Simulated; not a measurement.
Start from SnSe₂ in the CdI2 type structure (space group P-3m1, No. 164; a = 3.840 Å, c = 6.006 Å; layered, stacked along the Cartesian z axis). Axes: x lies along a and z along c of the hexagonal cell.

Method: PBE-D3(BJ) (PAW; 420 eV plane waves; no spin-orbit coupling).

Strains are applied to the cell and any free atomic positions relax; under biaxial strain the out-of-plane vector relaxes too.

One change was made to it. Results:

The band gap falls by 0.07 eV, from 0.36 eV to 0.29 eV; the pressure (mean of the normal stresses, compression positive) goes from zero to -4.10 GPa.

Q: Which of these changes matches the shifts?
A) uniaxial strain ε_xx = +2.95 %
B) tensor shear ε_xy = +1.12 %
C) strain tensor (xx, yy, zz, yz, xz, xy) = (−1.23, −0.72, −0.49, −0.86, −0.48, −1.39) %
D) biaxial strain +1.53 %, plane normal [001], relaxed out of plane
E) isotropic strain +5.02 %

A: E, isotropic strain +5.02 %. For comparison, the pressure in the other runs: tensor shear ε_xy = +1.12 % gives 0.01 GPa; biaxial strain +1.53 %, plane normal [001], relaxed out of plane gives -1.03 GPa; strain tensor (xx, yy, zz, yz, xz, xy) = (−1.23, −0.72, −0.49, −0.86, −0.48, −1.39) % gives 1.17 GPa; uniaxial strain ε_xx = +2.95 % gives -1.36 GPa.

Stability against distortions was not tested. A zero or small gap of SnSe2 under isotropic strain +5.02 %, SnSe2 under biaxial strain +1.53 %, plane normal [001], relaxed out of plane, SnSe2 under strain tensor (xx, yy, zz, yz, xz, xy) = (−1.23, −0.72, −0.49, −0.86, −0.48, −1.39) % and SnSe2 under uniaxial strain ε_xx = +2.95 % can be the functional's error rather than a property of the material.
